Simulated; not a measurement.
A thermal frame of WSe2 (2H layers), cell W32Se64, started from the crystal [in the run: it stayed crystalline; mean temperature 1156 K (target 1170 K); density 9.14 g/cm³, volume +3 % from the start crystal's; under uneven stress (diagonal components 1.4 GPa apart)], from MD with PBE + D3(BJ), large-core Se at 1170 K. Computed with PBE + D3(BJ), large-core Se (plane waves, PAW).

- plane-wave cutoff = 420 eV
- k-points = Γ only
- Fermi-Dirac width = 0.101 eV
- spin = not polarised; no spin-orbit coupling

A check of the k-sampling: on the last frame of the same run a denser mesh moved the PBE + D3(BJ), large-core Se forces by 0.040 eV/Å rms, the static pressure by -0.39 GPa and the free energy by -21 meV/atom.

```yaml
crystal:
  lattice:
    - [13.31208, 0.00000, 0.00000]
    - [0.00000, 11.48599, 0.00000]
    - [0.00000, 0.00000, 12.99759]
  atoms:
    - { symbol: Se, position: [0.13105, 0.10743, 0.38775] }
    - { symbol: Se, position: [0.01061, 0.15343, 0.88404] }
    - { symbol: Se, position: [0.01537, 0.14043, 0.62956] }
    - { symbol: Se, position: [0.11496, 0.06467, 0.13505] }
    - { symbol: Se, position: [0.00853, 0.34781, 0.39280] }
    - { symbol: Se, position: [0.12415, 0.40481, 0.89419] }
    - { symbol: Se, position: [0.13642, 0.41823, 0.63223] }
    - { symbol: Se, position: [0.01365, 0.34842, 0.14871] }
    - { symbol: W, position: [0.13097, 0.07244, 0.75769] }
    - { symbol: W, position: [0.99598, 0.16840, 0.25928] }
    - { symbol: W, position: [0.01799, 0.31972, 0.76576] }
    - { symbol: W, position: [0.14133, 0.42460, 0.27517] }
    - { symbol: Se, position: [0.12586, 0.57839, 0.39999] }
    - { symbol: Se, position: [0.00838, 0.66668, 0.89021] }
    - { symbol: Se, position: [0.01689, 0.66606, 0.62823] }
    - { symbol: Se, position: [0.12089, 0.57242, 0.14161] }
    - { symbol: Se, position: [0.01490, 0.83667, 0.38730] }
    - { symbol: Se, position: [0.12013, 0.91348, 0.88651] }
    - { symbol: Se, position: [0.13291, 0.89868, 0.63006] }
    - { symbol: Se, position: [0.00546, 0.82513, 0.14328] }
    - { symbol: W, position: [0.13013, 0.56939, 0.76025] }
    - { symbol: W, position: [0.00706, 0.66312, 0.26473] }
    - { symbol: W, position: [0.01429, 0.82127, 0.76117] }
    - { symbol: W, position: [0.13962, 0.91963, 0.26146] }
    - { symbol: Se, position: [0.36212, 0.08365, 0.36630] }
    - { symbol: Se, position: [0.25997, 0.15535, 0.87785] }
    - { symbol: Se, position: [0.23552, 0.17108, 0.64246] }
    - { symbol: Se, position: [0.36996, 0.08951, 0.12786] }
    - { symbol: Se, position: [0.27493, 0.32057, 0.37892] }
    - { symbol: Se, position: [0.38641, 0.40780, 0.89692] }
    - { symbol: Se, position: [0.37766, 0.41408, 0.63217] }
    - { symbol: Se, position: [0.24896, 0.34834, 0.12483] }
    - { symbol: W, position: [0.37189, 0.07371, 0.74372] }
    - { symbol: W, position: [0.24353, 0.17218, 0.23762] }
    - { symbol: W, position: [0.25300, 0.33262, 0.76039] }
    - { symbol: W, position: [0.37554, 0.41181, 0.26509] }
    - { symbol: Se, position: [0.37056, 0.57796, 0.37759] }
    - { symbol: Se, position: [0.26598, 0.64581, 0.87535] }
    - { symbol: Se, position: [0.28171, 0.67227, 0.61867] }
    - { symbol: Se, position: [0.36663, 0.58299, 0.12969] }
    - { symbol: Se, position: [0.25051, 0.83904, 0.39643] }
    - { symbol: Se, position: [0.37589, 0.90698, 0.88909] }
    - { symbol: Se, position: [0.37468, 0.90720, 0.62625] }
    - { symbol: Se, position: [0.23783, 0.82492, 0.12125] }
    - { symbol: W, position: [0.38401, 0.57076, 0.75402] }
    - { symbol: W, position: [0.24767, 0.67038, 0.25762] }
    - { symbol: W, position: [0.26077, 0.81345, 0.76003] }
    - { symbol: W, position: [0.36838, 0.92194, 0.24942] }
    - { symbol: Se, position: [0.63737, 0.07288, 0.36932] }
    - { symbol: Se, position: [0.49444, 0.16301, 0.88340] }
    - { symbol: Se, position: [0.50937, 0.15064, 0.62043] }
    - { symbol: Se, position: [0.61168, 0.07421, 0.11518] }
    - { symbol: Se, position: [0.50886, 0.33143, 0.39496] }
    - { symbol: Se, position: [0.63349, 0.41232, 0.88843] }
    - { symbol: Se, position: [0.62707, 0.41533, 0.62569] }
    - { symbol: Se, position: [0.50033, 0.30772, 0.13233] }
    - { symbol: W, position: [0.63211, 0.07730, 0.76460] }
    - { symbol: W, position: [0.50640, 0.16576, 0.26345] }
    - { symbol: W, position: [0.50431, 0.32265, 0.76358] }
    - { symbol: W, position: [0.62732, 0.41086, 0.25574] }
    - { symbol: Se, position: [0.61873, 0.57947, 0.39881] }
    - { symbol: Se, position: [0.50145, 0.66662, 0.88577] }
    - { symbol: Se, position: [0.50763, 0.65995, 0.63286] }
    - { symbol: Se, position: [0.62435, 0.58037, 0.13989] }
    - { symbol: Se, position: [0.50917, 0.84362, 0.38432] }
    - { symbol: Se, position: [0.67445, 0.91235, 0.89903] }
    - { symbol: Se, position: [0.62327, 0.90691, 0.62935] }
    - { symbol: Se, position: [0.50104, 0.82067, 0.13804] }
    - { symbol: W, position: [0.62655, 0.58238, 0.76376] }
    - { symbol: W, position: [0.50219, 0.65046, 0.26633] }
    - { symbol: W, position: [0.50665, 0.84043, 0.75529] }
    - { symbol: W, position: [0.62887, 0.91578, 0.25172] }
    - { symbol: Se, position: [0.87995, 0.08428, 0.37411] }
    - { symbol: Se, position: [0.74441, 0.15754, 0.88801] }
    - { symbol: Se, position: [0.74585, 0.16270, 0.63651] }
    - { symbol: Se, position: [0.87119, 0.08794, 0.11428] }
    - { symbol: Se, position: [0.74200, 0.31272, 0.38533] }
    - { symbol: Se, position: [0.89237, 0.40571, 0.89039] }
    - { symbol: Se, position: [0.89556, 0.37369, 0.62378] }
    - { symbol: Se, position: [0.74448, 0.33814, 0.13055] }
    - { symbol: W, position: [0.88421, 0.07748, 0.75512] }
    - { symbol: W, position: [0.74503, 0.16312, 0.24031] }
    - { symbol: W, position: [0.75250, 0.32525, 0.76759] }
    - { symbol: W, position: [0.87517, 0.41587, 0.26131] }
    - { symbol: Se, position: [0.86838, 0.58991, 0.38605] }
    - { symbol: Se, position: [0.75889, 0.66002, 0.88421] }
    - { symbol: Se, position: [0.77285, 0.64672, 0.62346] }
    - { symbol: Se, position: [0.87335, 0.57595, 0.13525] }
    - { symbol: Se, position: [0.76760, 0.83417, 0.38502] }
    - { symbol: Se, position: [0.88164, 0.91883, 0.89332] }
    - { symbol: Se, position: [0.88310, 0.89353, 0.62486] }
    - { symbol: Se, position: [0.76242, 0.82633, 0.13367] }
    - { symbol: W, position: [0.88446, 0.56970, 0.76047] }
    - { symbol: W, position: [0.74565, 0.66211, 0.25739] }
    - { symbol: W, position: [0.75611, 0.81966, 0.75679] }
    - { symbol: W, position: [0.88181, 0.92464, 0.25278] }
```

**Question.** Give the forces on all atoms (eV/Å), the Kohn-Sham gap at the supercell's Γ point.

**Answer.** 
```json
[
 {"atom": "Se1", "Fx Fy Fz": "-0.396 -1.397 -0.758"},
 {"atom": "Se2", "Fx Fy Fz": "-0.534 -0.074 1.132"},
 {"atom": "Se3", "Fx Fy Fz": "-1.440 1.479 -0.832"},
 {"atom": "Se4", "Fx Fy Fz": "-0.102 2.485 -2.254"},
 {"atom": "Se5", "Fx Fy Fz": "-0.879 -1.336 -0.055"},
 {"atom": "Se6", "Fx Fy Fz": "1.651 0.896 0.604"},
 {"atom": "Se7", "Fx Fy Fz": "-0.621 -1.080 -0.916"},
 {"atom": "Se8", "Fx Fy Fz": "-0.495 -1.021 -1.205"},
 {"atom": "W9", "Fx Fy Fz": "-0.779 -1.740 1.524"},
 {"atom": "W10", "Fx Fy Fz": "1.691 0.978 -1.109"},
 {"atom": "W11", "Fx Fy Fz": "-1.346 -0.775 -2.925"},
 {"atom": "W12", "Fx Fy Fz": "-0.469 -1.712 -1.466"},
 {"atom": "Se13", "Fx Fy Fz": "0.587 1.669 0.398"},
 {"atom": "Se14", "Fx Fy Fz": "-0.144 -1.356 0.190"},
 {"atom": "Se15", "Fx Fy Fz": "-0.783 -1.420 0.414"},
 {"atom": "Se16", "Fx Fy Fz": "0.815 1.235 -1.430"},
 {"atom": "Se17", "Fx Fy Fz": "-0.900 0.275 -0.041"},
 {"atom": "Se18", "Fx Fy Fz": "2.313 -0.797 1.121"},
 {"atom": "Se19", "Fx Fy Fz": "0.640 0.481 0.206"},
 {"atom": "Se20", "Fx Fy Fz": "0.660 0.613 -1.668"},
 {"atom": "W21", "Fx Fy Fz": "0.830 1.768 0.143"},
 {"atom": "W22", "Fx Fy Fz": "-1.591 -0.697 1.164"},
 {"atom": "W23", "Fx Fy Fz": "-2.521 0.642 -1.107"},
 {"atom": "W24", "Fx Fy Fz": "-1.920 -1.079 1.436"},
 {"atom": "Se25", "Fx Fy Fz": "0.767 0.716 2.046"},
 {"atom": "Se26", "Fx Fy Fz": "-0.484 0.406 1.291"},
 {"atom": "Se27", "Fx Fy Fz": "2.587 -0.093 -3.804"},
 {"atom": "Se28", "Fx Fy Fz": "1.289 -0.556 -1.420"},
 {"atom": "Se29", "Fx Fy Fz": "-3.325 -0.969 3.290"},
 {"atom": "Se30", "Fx Fy Fz": "-0.484 0.126 -1.069"},
 {"atom": "Se31", "Fx Fy Fz": "0.600 -1.694 -0.731"},
 {"atom": "Se32", "Fx Fy Fz": "0.401 -0.498 0.131"},
 {"atom": "W33", "Fx Fy Fz": "1.607 0.195 2.049"},
 {"atom": "W34", "Fx Fy Fz": "-0.604 0.354 2.284"},
 {"atom": "W35", "Fx Fy Fz": "0.567 0.803 1.918"},
 {"atom": "W36", "Fx Fy Fz": "3.356 0.514 -4.968"},
 {"atom": "Se37", "Fx Fy Fz": "-0.208 0.666 2.583"},
 {"atom": "Se38", "Fx Fy Fz": "-1.514 0.277 2.254"},
 {"atom": "Se39", "Fx Fy Fz": "-2.023 -1.707 0.307"},
 {"atom": "Se40", "Fx Fy Fz": "1.134 -0.419 0.401"},
 {"atom": "Se41", "Fx Fy Fz": "1.231 -0.447 -1.011"},
 {"atom": "Se42", "Fx Fy Fz": "0.520 0.697 -0.711"},
 {"atom": "Se43", "Fx Fy Fz": "0.500 -0.203 -0.360"},
 {"atom": "Se44", "Fx Fy Fz": "1.493 0.581 0.196"},
 {"atom": "W45", "Fx Fy Fz": "1.141 0.364 0.896"},
 {"atom": "W46", "Fx Fy Fz": "-0.847 0.164 1.221"},
 {"atom": "W47", "Fx Fy Fz": "-1.019 2.554 -0.277"},
 {"atom": "W48", "Fx Fy Fz": "0.427 -2.888 0.532"},
 {"atom": "Se49", "Fx Fy Fz": "-0.588 0.933 2.837"},
 {"atom": "Se50", "Fx Fy Fz": "0.317 -1.730 0.158"},
 {"atom": "Se51", "Fx Fy Fz": "-0.586 0.861 1.256"},
 {"atom": "Se52", "Fx Fy Fz": "0.783 0.146 0.717"},
 {"atom": "Se53", "Fx Fy Fz": "-0.439 -0.298 -0.647"},
 {"atom": "Se54", "Fx Fy Fz": "-0.962 0.195 0.581"},
 {"atom": "Se55", "Fx Fy Fz": "0.293 -0.378 1.811"},
 {"atom": "Se56", "Fx Fy Fz": "0.052 3.296 -0.735"},
 {"atom": "W57", "Fx Fy Fz": "-1.899 -1.811 -1.251"},
 {"atom": "W58", "Fx Fy Fz": "-1.327 -1.788 -0.734"},
 {"atom": "W59", "Fx Fy Fz": "0.206 1.263 -2.321"},
 {"atom": "W60", "Fx Fy Fz": "-1.526 0.336 2.322"},
 {"atom": "Se61", "Fx Fy Fz": "1.176 -0.447 -0.761"},
 {"atom": "Se62", "Fx Fy Fz": "0.283 0.417 0.085"},
 {"atom": "Se63", "Fx Fy Fz": "0.323 0.907 -0.383"},
 {"atom": "Se64", "Fx Fy Fz": "-0.544 -0.512 -2.282"},
 {"atom": "Se65", "Fx Fy Fz": "-1.243 -0.936 -0.386"},
 {"atom": "Se66", "Fx Fy Fz": "-4.015 0.404 -0.137"},
 {"atom": "Se67", "Fx Fy Fz": "1.992 0.748 -0.259"},
 {"atom": "Se68", "Fx Fy Fz": "-0.437 0.226 -0.733"},
 {"atom": "W69", "Fx Fy Fz": "1.852 -1.007 -1.571"},
 {"atom": "W70", "Fx Fy Fz": "-0.746 2.750 -0.940"},
 {"atom": "W71", "Fx Fy Fz": "-0.670 -1.886 2.107"},
 {"atom": "W72", "Fx Fy Fz": "1.231 -1.409 -0.874"},
 {"atom": "Se73", "Fx Fy Fz": "-1.871 0.428 1.930"},
 {"atom": "Se74", "Fx Fy Fz": "2.081 0.769 1.162"},
 {"atom": "Se75", "Fx Fy Fz": "1.122 -0.176 -0.483"},
 {"atom": "Se76", "Fx Fy Fz": "0.817 -0.155 0.608"},
 {"atom": "Se77", "Fx Fy Fz": "1.151 1.087 -0.496"},
 {"atom": "Se78", "Fx Fy Fz": "-1.073 -0.195 -0.162"},
 {"atom": "Se79", "Fx Fy Fz": "-1.191 2.144 1.723"},
 {"atom": "Se80", "Fx Fy Fz": "1.403 -0.205 -1.642"},
 {"atom": "W81", "Fx Fy Fz": "-1.216 -0.507 0.371"},
 {"atom": "W82", "Fx Fy Fz": "1.084 -0.472 0.872"},
 {"atom": "W83", "Fx Fy Fz": "1.399 0.456 -2.432"},
 {"atom": "W84", "Fx Fy Fz": "-0.825 -0.263 1.581"},
 {"atom": "Se85", "Fx Fy Fz": "0.664 -0.929 0.337"},
 {"atom": "Se86", "Fx Fy Fz": "0.065 -0.660 0.568"},
 {"atom": "Se87", "Fx Fy Fz": "-1.694 0.274 0.905"},
 {"atom": "Se88", "Fx Fy Fz": "0.500 0.754 -0.470"},
 {"atom": "Se89", "Fx Fy Fz": "-1.378 0.156 -0.483"},
 {"atom": "Se90", "Fx Fy Fz": "0.755 -0.968 -1.564"},
 {"atom": "Se91", "Fx Fy Fz": "0.097 1.182 1.208"},
 {"atom": "Se92", "Fx Fy Fz": "-0.830 0.354 -0.960"},
 {"atom": "W93", "Fx Fy Fz": "1.270 -0.051 -0.970"},
 {"atom": "W94", "Fx Fy Fz": "0.821 0.540 2.036"},
 {"atom": "W95", "Fx Fy Fz": "1.575 0.196 -1.620"},
 {"atom": "W96", "Fx Fy Fz": "0.370 -1.018 0.510"}
]
```
- Kohn-Sham gap at the supercell's Γ point: 0.77 eV
